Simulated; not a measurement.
Start of a relaxation of SnSe2 on PtSe2 (PtSe2 octahedral (1T); SnSe2 octahedral (1T); layers strained to one cell):

```
CELL_PARAMETERS angstrom
      3.70673     0.00000     0.00000
     -1.85337     3.21013     0.00000
      0.00000     0.00000    26.90000
ATOMIC_POSITIONS crystal
  Se 0.66667 0.33333 0.33457
  Pt 0.00000 0.00000 0.38327
  Se 0.33333 0.66667 0.43197
  Se 0.33333 0.66667 0.54721
  Sn 0.00000 0.00000 0.60632
  Se 0.66667 0.33333 0.66543
```

The numbers are results of PBE+D3(BJ) (plane waves to 420 eV, PAW), not measurements. No spin–orbit coupling. Its k-point mesh 9×9×1, Fermi–Dirac width 0.01 eV. A dipole correction is on.

Held fixed: the whole cell; free forces relaxed under 0.012 eV/Å.

Task: What does it relax into, and how much energy is released?

Result: The energy falls by 0.100 eV, and the end has space group P3m1, which the start had and the run cannot lower; the largest move of an atom within the cell is 0.293 Å (Se6).

```
CELL_PARAMETERS angstrom
      3.70673     0.00000     0.00000
     -1.85337     3.21013     0.00000
      0.00000     0.00000    26.90000
ATOMIC_POSITIONS crystal
  Se 0.66667 0.33333 0.32508
  Pt 0.00000 0.00000 0.37432
  Se 0.33333 0.66667 0.42341
  Se 0.33333 0.66667 0.55426
  Sn 0.00000 0.00000 0.61538
  Se 0.66667 0.33333 0.67632
```
